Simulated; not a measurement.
## ZrO2: pressure 7 GPa

Consider ZrO$_{2}$ (space group Pca2_1, No. 29; a = 5.287 Å, b = 5.073 Å, c = 5.098 Å).

One thing is altered: cell and atoms relaxed at a pressure of 7 GPa.

Method: plane-wave PAW DFT at the r2SCAN level (unnamed code 500 eV), scalar-relativistic without spin-orbit coupling. Γ-centred 5×5×5 mesh, Fermi–Dirac width 0.05 eV.

```json
[
 {"quantity": "volume per atom", "base": "11.39 Å³", "changed": "11.04 Å³", "shift": "-0.357 Å³"},
 {"quantity": "density", "base": "5.99 g/cm³", "changed": "6.18 g/cm³", "shift": "+0.19 g/cm³"},
 {"quantity": "shortest interatomic distance", "base": "2.038 Å", "changed": "2.025 Å", "shift": "-0.013 Å"},
 {"quantity": "enthalpy H = E + PV relative to the base's energy", "base": "–", "changed": "+0.49 eV/atom", "shift": "–"},
 {"quantity": "band gap", "base": "4.40 eV", "changed": "4.48 eV", "shift": "+0.074 eV"},
 {"quantity": "gap character", "base": "indirect, Γ → mesh point (0.2, 0.4, 0.4)", "changed": "indirect, Γ → Y", "shift": "–"},
 {"quantity": "smallest direct gap", "base": "4.52 eV", "changed": "4.55 eV", "shift": "+0.03 eV"},
 {"quantity": "mean gap deformation potential ΔEg/Δln V", "base": "–", "changed": "-2.3 eV", "shift": "–"},
 {"quantity": "width of the top valence band", "base": "0.83 eV", "changed": "0.80 eV", "shift": "-0.03 eV"},
 {"quantity": "valence-band top at Γ (three highest levels, from the VBM)", "base": "0.00, -0.12, -0.27 eV", "changed": "0.00, -0.09, -0.23 eV", "shift": "–"}
]
```

Final structure:

```xyz
12
Lattice="5.2326 0.0000 0.0000 0.0000 5.0242 0.0000 0.0000 0.0000 5.0379" Properties=species:S:1:pos:R:3 pbc="T T T"
Zr     0.1634     1.3464     1.2336
Zr     5.0691     3.6778     3.7526
Zr     2.7797     3.6778     1.2336
Zr     2.4528     1.3464     3.7526
O      1.9442     0.3782     0.5790
O      3.2884     4.6460     3.0980
O      4.5605     4.6460     0.5790
O      0.6721     0.3782     3.0980
O      1.2344     2.7196    -0.0192
O      3.9982     2.3046     2.4998
O      3.8507     2.3046    -0.0192
O      1.3819     2.7196     2.4998
```

Load acts through the strain it causes; cell and atoms are relaxed under it. Stability against distortions was not tested. No other phases were tried under pressure. This is not the structure that ZrO2 has at room temperature and ambient pressure.
